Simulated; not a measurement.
The slab is beta-cristobalite SiO2(111) with single silanols, 2x2 cell, lowest Si atoms H-capped and held; cell 10.3 x 10.3 Å at 60°; in-plane lattice constant set by hand; about 7 Å thick over the host's atoms, 24 atoms held. Calculation: PBE-D3(BJ) (plane waves to 420 eV, PAW). k mesh 1 x 1 x 1. The slab states were run without spin polarisation. No spin-orbit coupling. No Hubbard U. Results hold for this slab, coverage and mesh. No zero-point or entropy terms are included. Each state was relaxed from one prepared geometry.

One H2 a cell is brought to the surface left by an earlier step (WF6 exchanges a ligand with a surface O-H group and HF forms), after HF has left. Relaxed result near the molecule:

```csv
atom,x (Å),y (Å),z (Å)
O(41),8.542,5.610,7.177
O(48),4.786,8.591,9.157
H(49),9.680,0.360,9.763
O(50),7.587,4.112,9.163
O(54),10.054,8.595,9.210
H(55),5.076,0.347,9.864
W(a0),7.544,3.415,10.861
F(a1),8.787,2.073,10.401
F(a2),6.290,4.659,11.429
F(a3),7.478,2.644,12.565
F(a5),6.160,2.231,10.388
F(a6),8.942,4.490,11.440
H(c0),7.825,7.251,9.815
H(c1),7.083,7.171,9.913
```

Task: What is the adsorption energy against the free H2 and the slab before, and how much of it is dispersion?

Result: -0.12 eV (negative: bound); the D3 term gives -0.09 eV of it. Its closest contacts to the rest of the cell: H(c0)...O(54) 2.67 Å, H(c1)...O(48) 2.80 Å, H(c1)...F(a2) 3.04 Å.

The cristobalite slab is an idealised model of a hydroxylated silica surface, not a relaxed bulk phase.
